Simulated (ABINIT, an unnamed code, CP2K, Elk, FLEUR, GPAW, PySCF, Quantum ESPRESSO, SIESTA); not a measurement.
# Ge (P-1, 2 atoms in the cell) computed with different codes at matched settings

Self-consistent single point, at a second geometry (atoms moved at random). First geometry:

```xyz
2
Lattice="0.0000 2.8511 2.8511 2.8511 0.0000 2.8511 2.8511 2.8511 0.0000" Properties=species:S:1:pos:R:3 pbc="T T T"
Ge     0.0000     0.0000     0.0000
Ge     1.4255     1.4255     1.4255
```

Second geometry:
```xyz
2
Lattice="0.0000 2.8511 2.8511 2.8511 0.0000 2.8511 2.8511 2.8511 0.0000" Properties=species:S:1:pos:R:3 pbc="T T T"
Ge    -0.0125    -0.0637    -0.0018
Ge     1.4381     1.4892     1.4274
```

Shared settings, as the unnamed code writes them: kpoints.mp_grid.grid = 5 5 5; scf.occupations.method = fermi_dirac; scf.occupations.width = 0.0007 Ry. Potentials and cutoffs stand in the table.

```json
[
 {"code": "unnamed code", "model": "PBE, default PAW files", "ΔF from the first geometry (meV/atom)": "42.7", "pressure (GPa)": "2.83", "largest force (eV/Å)": "1.363", "cutoff": "30.9 Ry"},
 {"code": "FLEUR", "model": "PBE, all-electron FLAPW (FLEUR), scalar-relativistic valence", "ΔF from the first geometry (meV/atom)": "43.5", "pressure (GPa)": "–", "largest force (eV/Å)": "1.387", "cutoff": "Kmax 3.6 1/bohr"},
 {"code": "SIESTA", "model": "GGA PBE, numerical atomic orbitals TZP, PseudoDojo PBE standard norm-conserving potentials (rewritten from UPF to PSML)", "ΔF from the first geometry (meV/atom)": "45.9", "pressure (GPa)": "3.33", "largest force (eV/Å)": "1.458", "cutoff": "grid 300 Ry"},
 {"code": "PySCF", "model": "PBE, Gaussian basis gth-dzvp-molopt-sr, GTH pseudopotentials gth-pbe, FFT density fitting with multigrid", "ΔF from the first geometry (meV/atom)": "42.9", "pressure (GPa)": "–", "largest force (eV/Å)": "–", "cutoff": "grid 80 Ha"},
 {"code": "GPAW", "model": "PBE, GPAW PAW datasets PBE (gpaw-data 1.0.1)", "ΔF from the first geometry (meV/atom)": "44.2", "pressure (GPa)": "3.14", "largest force (eV/Å)": "1.405", "cutoff": "550 eV"},
 {"code": "Quantum ESPRESSO", "model": "PBE, PSlibrary PAW (PBE) pseudopotentials", "ΔF from the first geometry (meV/atom)": "44.6", "pressure (GPa)": "3.23", "largest force (eV/Å)": "1.415", "cutoff": "30 Ry"},
 {"code": "Elk", "model": "PBE, all-electron FP-LAPW, Elk's shipped species files, default APW+lo basis", "ΔF from the first geometry (meV/atom)": "43.0", "pressure (GPa)": "–", "largest force (eV/Å)": "–", "cutoff": "default"},
 {"code": "CP2K", "model": "PBE, GPW, DZVP-MOLOPT-SR-GTH basis, GTH-PBE potentials (GTH_POTENTIALS)", "ΔF from the first geometry (meV/atom)": "42.9", "pressure (GPa)": "3.59", "largest force (eV/Å)": "1.369", "cutoff": "grid 400 Ry"},
 {"code": "ABINIT", "model": "PBE, norm-conserving pseudopotentials (PseudoDojo nc-sr-05 PBE standard)", "ΔF from the first geometry (meV/atom)": "43.0", "pressure (GPa)": "2.96", "largest force (eV/Å)": "1.369", "cutoff": "39 Ha"}
]
```

A dash marks a value that a program does not give, or that is left out as unsure.

The spread over the programs that give each value: ΔF from the first geometry within 3.2 meV/atom; pressure within 0.76 GPa; largest force within 0.095 eV/Å.

SIESTA, PySCF and CP2K use small atom-centred bases, whose incompleteness enters pressures, forces and empty levels differently from a plane-wave cutoff. FLEUR and Elk treat all electrons, but the usual bases taken here (sphere radii, linearisation, local orbitals, empty states) were not tested for convergence, so the values are no reference for the others. The unnamed code's pressure is given at a fixed set of plane waves, as the other plane-wave codes print theirs.

The starting cell has typed, rounded lattice constants, without a prior relaxation at this level. Its lattice was rescaled by a random factor within 2.5 % of one. For this run, on top of that: atoms moved at random.

Keys are those of the unnamed code.
